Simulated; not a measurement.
# Re with two functionals, 3 layers

Start from Re in the hcp (Mg type) structure (space group P6_3/mmc, No. 194; a = 2.7752 Å, c = 4.4830 Å). Axes: x lies along a and z along c of the hexagonal cell.

(Cell as relaxed with PBE.)

Levels (PAW, earlier PAW set): PBE (420 eV, spin-orbit coupling left out); r2SCAN (500 eV, no SOC).

Each level relaxes its own structure.

```
base                      PBE    r2SCAN
-------------------  --------  --------
volume per atom      14.95 Å³  14.70 Å³
lattice parameter a   2.775 Å   2.758 Å
band gap                 zero      zero
```

Perturbation: a free-standing slab of 3 layers (3 atoms, 1 a layer) is cut normal to the z axis, with 15 Å of vacuum and the in-plane cell held at bulk.

```json
[
 {"quantity": "excess energy per area of both faces (slab less bulk energy over the cell's area: twice a surface energy) (uncertain by up to 0.07 J/m²)", "PBE": "5.7 J/m²", "r2SCAN": "6.1 J/m²"},
 {"quantity": "shortest interatomic distance", "PBE": "2.698 Å", "r2SCAN": "2.682 Å"}
]
```

PBE's excess energy per area of both faces lies 0.35 J/m² below r2SCAN's; PBE's shortest interatomic distance lies 0.016 Å above r2SCAN's (0.6 %). Neither level is exact; r2SCAN is the comparison here, not a measurement.

The excess energy carries the mismatch between the slab's and the bulk's meshes. Whether these cells are dynamically stable was not tested. The final runs are not spin-polarised.
